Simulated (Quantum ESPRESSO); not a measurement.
# Input and output of a self-consistent single point for a (001) slab of Na (cut from a parent of space group no. 229; 6 atoms in the cell) (Quantum ESPRESSO)

Method: PBE, SSSP 1.1.2 precision (PBE) pseudopotentials (plane waves; Quantum ESPRESSO).

Input:

```fortran
&CONTROL
   calculation = 'scf'
   prefix = 'pwscf'
   outdir = './work'
   pseudo_dir = './'
   tprnfor = .true.
   tstress = .true.
/
&SYSTEM
   ibrav = 0
   nat = 6
   ntyp = 1
   ecutwfc = 75
   occupations = 'smearing'
   smearing = 'gaussian'
   degauss = 0.019992
/
&ELECTRONS
   conv_thr = 1e-10
   mixing_beta = 0.3
   mixing_mode = 'local-TF'
/
ATOMIC_SPECIES
Na    22.9898  Na_ONCV_PBE-1.0.oncvpsp.upf
CELL_PARAMETERS {angstrom}
   4.14871600     0.00000000     0.00000000
   0.00000000     4.14871600     0.00000000
   0.00000000     0.00000000    26.52010000
ATOMIC_POSITIONS {crystal}
Na    0.00000000    0.00000000    0.38099400
Na    0.50000000    0.50000000    0.30165800
Na    0.00000000    0.00000000    0.53967000
Na    0.50000000    0.50000000    0.46033400
Na    0.00000000    0.00000000    0.69834200
Na    0.50000000    0.50000000    0.61900600
K_POINTS {automatic}
5 5 1  0 0 0
```

The program printed (abridged):

```
     Message from routine setup:
     using ibrav=0 with symmetry is DISCOURAGED, use correct ibrav instead
     G-vector sticks info
     --------------------
     sticks:   dense  smooth     PW     G-vecs:    dense   smooth      PW
     Sum        1473    1473    405               270629   270629   39357

     bravais-lattice index     =            0
     lattice parameter (alat)  =       7.8399  a.u.
     unit-cell volume          =    3080.3437 (a.u.)^3
     number of atoms/cell      =            6
     number of atomic types    =            1
     number of electrons       =        54.00
     number of Kohn-Sham states=           32
     kinetic-energy cutoff     =      75.0000  Ry
     charge density cutoff     =     300.0000  Ry
     scf convergence threshold =      1.0E-10
     mixing beta               =       0.3000
     number of iterations used =            8  local-TF  mixing
     Exchange-correlation= PBE
                           (   1   4   3   4   0   0   0)

     crystal axes: (cart. coord. in units of alat)
               a(1) = (   1.000000   0.000000   0.000000 )
               a(2) = (   0.000000   1.000000   0.000000 )
               a(3) = (   0.000000   0.000000   6.392363 )

     reciprocal axes: (cart. coord. in units 2 pi/alat)
               b(1) = (  1.000000  0.000000  0.000000 )
               b(2) = (  0.000000  1.000000  0.000000 )
               b(3) = (  0.000000  0.000000  0.156437 )

     ./Na_ONCV_PBE-1.0.oncvpsp.upf
     Pseudo is Norm-conserving, Zval =  9.0
     Using radial grid of 1992 points,  4 beta functions with:

     atomic species   valence    mass     pseudopotential
     Na                9.00    22.98980     Na( 1.00)

     16 Sym. Ops., with inversion, found ( 8 have fractional translation)

   Cartesian axes

     site n.     atom                  positions (alat units)
         1        Na     tau(   1) = (   0.0000000   0.0000000   2.4354521  )
         2        Na     tau(   2) = (   0.5000000   0.5000000   1.9283075  )
         3        Na     tau(   3) = (   0.0000000   0.0000000   3.4497667  )
         4        Na     tau(   4) = (   0.5000000   0.5000000   2.9426222  )
         5        Na     tau(   5) = (   0.0000000   0.0000000   4.4640558  )
         6        Na     tau(   6) = (   0.5000000   0.5000000   3.9569113  )

     number of k points=     6  Gaussian smearing, width (Ry)=  0.0200
                       cart. coord. in units 2pi/alat
        k(    1) = (   0.0000000   0.0000000   0.0000000), wk =   0.0800000
        k(    2) = (   0.0000000   0.2000000   0.0000000), wk =   0.3200000
        k(    3) = (   0.0000000   0.4000000   0.0000000), wk =   0.3200000
        k(    4) = (   0.2000000   0.2000000   0.0000000), wk =   0.3200000
        k(    5) = (   0.2000000   0.4000000   0.0000000), wk =   0.6400000
        k(    6) = (   0.4000000   0.4000000   0.0000000), wk =   0.3200000

     Dense  grid:   270629 G-vectors     FFT dimensions: (  48,  48, 288)

     Initial potential from superposition of free atoms

     starting charge      53.9624, renormalised to      54.0000

     negative rho (up, down):  2.470E-05 0.000E+00

     Self-consistent Calculation

     iteration #  1     ecut=    75.00 Ry     beta= 0.30
     Davidson diagonalization with overlap
     ethr =  1.00E-02,  avg # of iterations =  4.0

     Threshold (ethr) on eigenvalues was too large:
     Diagonalizing with lowered threshold

     Davidson diagonalization with overlap
     ethr =  3.23E-04,  avg # of iterations =  2.5

     total energy              =    -511.15967243 Ry
     estimated scf accuracy    <       0.17091602 Ry

     iteration #  2     ecut=    75.00 Ry     beta= 0.30
     Davidson diagonalization with overlap
     ethr =  3.17E-04,  avg # of iterations =  1.0

     total energy              =    -511.14025539 Ry
     estimated scf accuracy    <       0.11634005 Ry

     iteration #  3     ecut=    75.00 Ry     beta= 0.30
     Davidson diagonalization with overlap
     ethr =  2.15E-04,  avg # of iterations =  3.5

     total energy              =    -511.14784510 Ry
     estimated scf accuracy    <       0.00564376 Ry

   [... 21 blocks of this kind left out ...]

     iteration # 25     ecut=    75.00 Ry     beta= 0.30
     Davidson diagonalization with overlap
     ethr =  3.07E-13,  avg # of iterations =  3.2

     total energy              =    -511.14736593 Ry
     estimated scf accuracy    <          1.1E-10 Ry

     iteration # 26     ecut=    75.00 Ry     beta= 0.30
     Davidson diagonalization with overlap
     ethr =  1.95E-13,  avg # of iterations =  3.8

     End of self-consistent calculation

          k = 0.0000 0.0000 0.0000 ( 33759 PWs)   bands (ev):

   -53.7442 -53.7382 -53.4653 -53.4582 -53.3988 -53.3947 -25.6882 -25.6822
   -25.6649 -25.6649 -25.6589 -25.6589 -25.4036 -25.4036 -25.4025 -25.3965
   -25.3965 -25.3955 -25.3454 -25.3393 -25.3393 -25.3303 -25.3252 -25.3252
    -3.5758  -3.0593  -2.1933  -1.1408  -0.0285   1.0274   1.8546   2.7102

          k = 0.0000 0.2000 0.0000 ( 33768 PWs)   bands (ev):

   -53.7442 -53.7381 -53.4653 -53.4582 -53.3987 -53.3947 -25.6881 -25.6820
   -25.6670 -25.6647 -25.6610 -25.6587 -25.4059 -25.4032 -25.4025 -25.3989
   -25.3962 -25.3955 -25.3454 -25.3425 -25.3381 -25.3286 -25.3266 -25.3265
    -3.2167  -2.7031  -1.8412  -0.7941   0.3086   1.3411   1.9141   2.1439

   [... 4 blocks of this kind left out ...]

     the Fermi energy is    -0.3972 ev

!    total energy              =    -511.14736594 Ry
     estimated scf accuracy    <          3.1E-11 Ry
     smearing contrib. (-TS)   =      -0.01034466 Ry
     internal energy E=F+TS    =    -511.13702128 Ry

     The total energy is F=E-TS. E is the sum of the following terms:
     one-electron contribution =   -1811.81728479 Ry
     hartree contribution      =     897.02273117 Ry
     xc contribution           =     -75.12084897 Ry
     ewald contribution        =     478.77838131 Ry

     convergence has been achieved in  26 iterations

     Forces acting on atoms (cartesian axes, Ry/au):

     atom    1 type  1   force =     0.00000000    0.00000000    0.00001669
     atom    2 type  1   force =     0.00000000    0.00000000   -0.00270282
     atom    3 type  1   force =     0.00000000    0.00000000   -0.00136896
     atom    4 type  1   force =     0.00000000    0.00000000    0.00136896
     atom    5 type  1   force =     0.00000000    0.00000000    0.00270282
     atom    6 type  1   force =     0.00000000    0.00000000   -0.00001669

     Total force =     0.004285     Total SCF correction =     0.000014

          total   stress  (Ry/bohr**3)                   (kbar)     P=       -1.06
  -0.00001655   0.00000000   0.00000000           -2.43        0.00        0.00
   0.00000000  -0.00001655   0.00000000            0.00       -2.43        0.00
   0.00000000   0.00000000   0.00001141            0.00        0.00        1.68

   JOB DONE.
```

The run converged in 26 iterations.

The starting cell comes from a database of computed structures (which also holds hypothetical and non-ambient phases and stackings), without a prior relaxation at this level. The slab is cut from that crystal, and its faces are unrelaxed. Its lattice was rescaled in the plane by a random factor within 2.5 % of one.

Cost on one core of a shared machine: roughly 6 min.
